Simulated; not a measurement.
# Input and output of a self-consistent single point for a (001) slab of Pd (cut from a parent of space group no. 225; 4 atoms in the cell) (unnamed code)

Method: PBE (plane waves, PAW; the unnamed code).

The input file:

Unnamed-code input:
```yaml
# Pd
crystal:
  lattice:
    - [2.75720700, 0.00000000, 0.00000000]
    - [-2.75720700, 2.75720700, 0.00000000]
    - [0.00000000, 0.00000000, 19.87600000]
  atoms:
    - { symbol: Pd, position: [0.00000000, 0.00000000, 0.45073000] }
    - { symbol: Pd, position: [1.00000000, 0.50000000, 0.35218400] }
    - { symbol: Pd, position: [0.00000000, 0.00000000, 0.64781600] }
    - { symbol: Pd, position: [1.00000000, 0.50000000, 0.54927000] }
kpoints:
  mp_grid:
    grid: [13, 13, 1]
hamiltonian:
  xc: pbe
  pseudopotentials:
    kind: paw
scf:
  occupations:
    method: cold
    width: 0.1
output:
  forces: true
  eigenvalues: true
  stress: true
```

Log, with long lists cut:

```
WARN basis.ecutwfc = 420 eV, the default
Pseudopotentials: kind: paw
Pseudopotential: Pd, paw, valence charge 18
Crystal: 4 atoms, lattice volume = 151.101 Å³
Basis set: ecut = 420 eV, 3007 PW (Γ), exchange–correlation on 40×54×270 points (8 copies of the dense FFT grid, shifted against one another)
Bands: 44, of which v1, the nominal top of the filled ones, is band 36 counted from 1 (35 counted from 0)
Symmetry: 16 space group operations
Space group: P4/nmm (ITA 129), of the structure as read, at distance tolerance 5.3e-5 Å
k-points: 28 of 169
Initial density: superposition of atomic densities (neutral atoms: chi_scale 0, normalization atom), corrected by the library's trained network
Initial wavefunctions: pseudopotential atomic-orbital guess
Eigensolver: davidson
Functional: x = pbe(κ = 0.804, μ = 0.2195149727645171), c = pbe(β = 0.06672455060314922)
SCF iter   1: F=—  HF=-27889.964764 eV  |F-HF|=—  |Δ(HF+E_count)|=         —  Δρ=1.03e-2  dr2=7.67e-1  ethr=1.77e-3  ⟨swp⟩=7.6  Hψ=5168  notcnv=0  defer=17
all-band conjugate gradients solve this SCF's bands
preconditioner: auto → LDOS
SCF iter   2: F=—  HF=-27889.949931 eV  |F-HF|=—  |Δ(HF+E_count)|=   1.48e-2  S|Δr|=    0.00e0  Δρ=8.70e-3  dr2=2.32e-1  ethr=1.07e-3  ⟨swp⟩=2.6  Hψ=1640  notcnv=0  defer=51
SCF iter   3: F=—  HF=-27889.945211 eV  |F-HF|=—  |Δ(HF+E_count)|=   4.72e-3  S|Δr|=    0.00e0  Δρ=4.10e-3  dr2=1.77e-1  ethr=3.22e-4  ⟨swp⟩=2.5  Hψ=1733  notcnv=0  defer=51
SCF iter   4: F=—  HF=-27889.937346 eV  |F-HF|=—  |Δ(HF+E_count)|=   7.86e-3  S|Δr|=    0.00e0  Δρ=1.89e-3  dr2=8.16e-3  ethr=2.45e-4  ⟨swp⟩=1.7  Hψ=1218  notcnv=0  defer=51
SCF iter   5: F=—  HF=-27889.938198 eV  |F-HF|=—  |Δ(HF+E_count)|=   8.51e-4  S|Δr|=    0.00e0  Δρ=5.74e-4  dr2=5.51e-4  ethr=1.13e-5  ⟨swp⟩=2.0  Hψ=1747  notcnv=0  defer=51
SCF iter   6: F=—  HF=-27889.938425 eV  |F-HF|=—  |Δ(HF+E_count)|=   2.27e-4  S|Δr|=    0.00e0  Δρ=9.80e-5  dr2=2.02e-5  ethr=7.66e-7  ⟨swp⟩=2.1  Hψ=1757  notcnv=0  defer=51
SCF iter   7: F=—  HF=-27889.938365 eV  |F-HF|=—  |Δ(HF+E_count)|=   6.04e-5  S|Δr|=    0.00e0  Δρ=4.67e-5  dr2=7.40e-6  ethr=2.81e-8  ⟨swp⟩=2.1  Hψ=1790  notcnv=0  defer=50
SCF iter   8: F=—  HF=-27889.938365 eV  |F-HF|=—  |Δ(HF+E_count)|=   3.22e-7  S|Δr|=    0.00e0  Δρ=2.23e-5  dr2=1.14e-6  ethr=1.03e-8  ⟨swp⟩=2.0  Hψ=1737  notcnv=0  defer=50
SCF iter   9: F=-27889.938365 eV  HF=-27889.938365 eV  |F-HF|=8.03e-8  |Δ(HF+E_count)|=   1.46e-7  S|Δr|=    0.00e0  Δρ=5.53e-6  dr2=9.26e-8  ethr=1.39e-10  ⟨swp⟩=12.6  Hψ=6617  notcnv=0
SCF 1 converged in 9 iterations: F = -27889.938365 eV  dr2 = 9.26e-8
SCF converged after 9 iterations
Stability not checked (fill_not_monotonic)
Free energy (F): -27889.938365 eV
Harris-Foulkes:  -27889.938365 eV  (|F-HF|=8.03e-8)
Internal energy: -27889.930389 eV  (E = F + TS)
E sigma→0 (E₀):  -27889.935706 eV
Entropy (-TS):   -0.007976 eV (-1.994 meV/atom)
Fermi energy:    4.641523 eV
--- Per-component energies (eV) ---
  E_band       = -1616.699228
  E_kinetic    = 2053.612774
  E_local      = -84188.883337  (includes V_loc(G=0)·N_el)
  E_nonlocal   = 870.635894
  E_hartree    = 40905.249493
  E_xc         = -672.071733
  E_vxc        = -842.750770  (∫ρ·V_xc dr)
  E_paw        = -15002.298346  (= ΣΔE_a)
  E_vpaw       = -1319.826097  (= ΣTr[D̂ρ^β])
  E_aug_tail   = 0.000911  (compensation charges beyond the density's cutoff)
  E_ewald      = 28143.823956
  E_smearing   = -0.007976  (= −TS)
  E_closure    = 0.000000  (closes the sum)
  Σ components = -27889.938365   (vs F -27889.938365, Δ=0.00e0)
--- Forces (eV/Å), atoms counted from 1 ---
  atom   1  Pd     0.00000000     0.00000000    -0.06940284
  atom   2  Pd     0.00000000     0.00000000    -0.06275200
  atom   3  Pd     0.00000000     0.00000000     0.06275200
  atom   4  Pd     0.00000000     0.00000000     0.06940284
  max |Σ_I F_I| component: 1.39e-17 eV/Å
--- Stress (GPa, compression-positive) ---
       -0.807669       0.000000       0.000000
        0.000000      -0.807669       0.000000
        0.000000       0.000000       0.534996
  P = ⅓ Tr σ = -0.3601 GPa (-3.601 kbar)
  The stress holds the Pulay correction. Without it, at fixed plane waves, as pw.x and ABINIT print it: P = -0.3863 GPa
--- Band table (eV; the first three rows and the last of 28) ---
  k-point 0: bands = ["-79.4635", "-79.4291", "-78.9287", "-78.9287", "-45.3065", "-45.1234", "-45.0849", "-45.0849", "-45.0119", "-45.0119", "-44.6198", "-44.6198", "-44.6192", "-44.6192", "-44.5328", "-44.5285", "-1.8012", "-0.5061", "-0.1324", [...]
  k-point 1: bands = ["-79.4619", "-79.4286", "-78.9277", "-78.9277", "-45.3037", "-45.1355", "-45.0858", "-45.0827", "-45.0249", "-45.0118", "-44.6315", "-44.6314", "-44.6190", "-44.6185", "-44.5313", "-44.5278", "-1.6661", "-0.4040", "-0.0511", [...]
  k-point 2: bands = ["-79.4575", "-79.4271", "-78.9249", "-78.9249", "-45.2964", "-45.1681", "-45.0897", "-45.0763", "-45.0597", "-45.0116", "-44.6649", "-44.6636", "-44.6166", "-44.6163", "-44.5274", "-44.5259", "-1.2897", "-0.1945", "0.1656", [...]
  k-point 27: bands = ["-79.4111", "-79.4106", "-78.8940", "-78.8940", "-45.2960", "-45.2958", "-45.1942", "-45.1860", "-45.1626", "-45.1536", "-44.8055", "-44.8053", "-44.8037", "-44.8036", "-44.5043", "-44.5042", "-0.2242", "-0.2189", "0.0452", [...]
```

The run converged in 9 iterations.

The starting cell comes from a database of computed structures (which also holds hypothetical and non-ambient phases and stackings), without a prior relaxation at this level. The slab is cut from that crystal, and its faces are unrelaxed. Its lattice was rescaled in the plane by a random factor within 2.5 % of one. Spin polarisation is off.
